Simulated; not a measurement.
Band offset of AgCl/AgBr (110) on AgBr by the potential line-up, from a (110) superlattice of 7 layers of AgCl and 7 of AgBr (both in the rock salt type), in-plane lattice that of AgBr; the cell holds Ag14Cl7Br7. Offsets are the edge of AgBr less that of AgCl.

Methods: PBE (plane waves to 420 eV, PAW); HSE06 (plane waves to 420 eV, PAW); HSE06 with spin-orbit coupling (plane waves to 420 eV, PAW). Geometries and values that name no level are of the first. Values not marked SOC have no spin–orbit coupling; PBE gaps are too small against experiment. Its k-point mesh 6×4×1, Fermi–Dirac width 0.01 eV. HSE06 ran on meshes of its own (4×3×1, 5×4×5); its edges and gaps are taken over the mesh and over extra points off it, mostly where PBE has its edges.

```
quantity (eV)                                         AgCl   AgBr
---------------------------------------------------  -----  -----
valence edge over the bulk's mean potential (HSE06)  0.648  1.595
conduction edge over the same (HSE06)                2.842  3.637
```

In the superlattice the mean electrostatic potential energy in AgBr lies -0.866 eV against that in AgCl (PBE).

**Question.** Work out the offsets.

**Answer.** Valence: 1.595 − (0.648) + (-0.866) = +0.08 eV. Conduction: 3.637 − (2.842) + (-0.866) = -0.07 eV.
